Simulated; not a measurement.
Defect migration in SiRu (Pm-3m): Ru vacancy, neutral cell. Calculation: PBE, PAW (plane waves to 420 eV).

54-site cell at the relaxed PBE lattice, a 2×2×2 k-point mesh shifted by half a step, smearing 0.10 eV, spin-restricted, no finite-size correction. Energies are static. The host's phase is taken as given; its stability against other phases was not computed. Forms of the defect that were not tried may lie lower.

Barriers: single points on a 3×3×3 k-point mesh shifted by half a step at the bands' geometries (they differ from the bands' own by up to 0.53 eV, and are uncertain by about as much).

Relaxed starting cell (atoms counted from 1):

```yaml
crystal:
  lattice:
    - [8.81031, 0.00000, 0.00000]
    - [0.00000, 8.81031, 0.00000]
    - [0.00000, 0.00000, 8.81031]
  atoms:
    - { symbol: Si, position: [0.15917, 0.15980, 0.15955] }
    - { symbol: Si, position: [0.16828, 0.16895, 0.50027] }
    - { symbol: Si, position: [0.15936, 0.16004, 0.84071] }
    - { symbol: Si, position: [0.16826, 0.50048, 0.16873] }
    - { symbol: Si, position: [0.16527, 0.50053, 0.50028] }
    - { symbol: Si, position: [0.16830, 0.50049, 0.83186] }
    - { symbol: Si, position: [0.15938, 0.84092, 0.15980] }
    - { symbol: Si, position: [0.16825, 0.83211, 0.50026] }
    - { symbol: Si, position: [0.15916, 0.84112, 0.84093] }
    - { symbol: Si, position: [0.49984, 0.16891, 0.16871] }
    - { symbol: Si, position: [0.49984, 0.16592, 0.50029] }
    - { symbol: Si, position: [0.49982, 0.16892, 0.83186] }
    - { symbol: Si, position: [0.49981, 0.50049, 0.16568] }
    - { symbol: Si, position: [0.49986, 0.50050, 0.50027] }
    - { symbol: Si, position: [0.49986, 0.50049, 0.83483] }
    - { symbol: Si, position: [0.49984, 0.83208, 0.16869] }
    - { symbol: Si, position: [0.49982, 0.83508, 0.50025] }
    - { symbol: Si, position: [0.49984, 0.83207, 0.83183] }
    - { symbol: Si, position: [0.84032, 0.16008, 0.15984] }
    - { symbol: Si, position: [0.83142, 0.16888, 0.50027] }
    - { symbol: Si, position: [0.84050, 0.15983, 0.84098] }
    - { symbol: Si, position: [0.83139, 0.50050, 0.16868] }
    - { symbol: Si, position: [0.83442, 0.50045, 0.50025] }
    - { symbol: Si, position: [0.83143, 0.50049, 0.83181] }
    - { symbol: Si, position: [0.84055, 0.84119, 0.15960] }
    - { symbol: Si, position: [0.83140, 0.83204, 0.50025] }
    - { symbol: Si, position: [0.84029, 0.84095, 0.84077] }
    - { symbol: Ru, position: [0.99990, 0.00047, 0.33216] }
    - { symbol: Ru, position: [0.99968, 0.00052, 0.66840] }
    - { symbol: Ru, position: [0.99972, 0.33239, 0.00019] }
    - { symbol: Ru, position: [0.00030, 0.33346, 0.33320] }
    - { symbol: Ru, position: [0.99954, 0.33352, 0.66719] }
    - { symbol: Ru, position: [0.99996, 0.66854, 0.00036] }
    - { symbol: Ru, position: [0.99925, 0.66746, 0.33335] }
    - { symbol: Ru, position: [0.00030, 0.66753, 0.66734] }
    - { symbol: Ru, position: [0.33176, 0.00026, 0.00018] }
    - { symbol: Ru, position: [0.33290, 0.00098, 0.33320] }
    - { symbol: Ru, position: [0.33268, 0.00024, 0.66721] }
    - { symbol: Ru, position: [0.33269, 0.33324, 0.00077] }
    - { symbol: Ru, position: [0.33321, 0.33387, 0.33365] }
    - { symbol: Ru, position: [0.33236, 0.33305, 0.66795] }
    - { symbol: Ru, position: [0.33299, 0.66725, 0.99987] }
    - { symbol: Ru, position: [0.33203, 0.66820, 0.33265] }
    - { symbol: Ru, position: [0.33316, 0.66735, 0.66698] }
    - { symbol: Ru, position: [0.66796, 0.00074, 0.00038] }
    - { symbol: Ru, position: [0.66690, 0.00000, 0.33336] }
    - { symbol: Ru, position: [0.66669, 0.00072, 0.66735] }
    - { symbol: Ru, position: [0.66669, 0.33373, 0.99988] }
    - { symbol: Ru, position: [0.66751, 0.33279, 0.33269] }
    - { symbol: Ru, position: [0.66667, 0.33360, 0.66702] }
    - { symbol: Ru, position: [0.66698, 0.66774, 0.00053] }
    - { symbol: Ru, position: [0.66635, 0.66709, 0.33345] }
    - { symbol: Ru, position: [0.66748, 0.66792, 0.66774] }
```

End state 1 differs by these moves (Å; atoms that move under 0.08 Å are left out):

```tsv
atom	element	Δx	Δy	Δz
1	Si	0.00	0.00	0.12
2	Si	-0.08	-0.08	-0.07
3	Si	0.08	0.08	-0.07
7	Si	0.00	0.00	0.12
8	Si	-0.08	0.08	-0.07
9	Si	0.08	-0.08	-0.07
19	Si	0.00	0.00	0.12
20	Si	0.08	-0.08	-0.07
21	Si	-0.08	0.08	-0.07
25	Si	0.00	0.00	0.12
26	Si	0.08	0.08	-0.07
27	Si	-0.08	-0.08	-0.07
28	Ru	0.00	0.00	-2.91
```

Problem. Estimate the forward and backward barriers to end state 1 that PBE, PAW returns for this input.

Solution. forward 3.61 eV, backward 3.61 eV; at the saddle point atom 28 has neighbours 4 Si at 2.31 Å. The saddle point's order was not checked, and it lies on a symmetry element of the cell, where a band can be held.
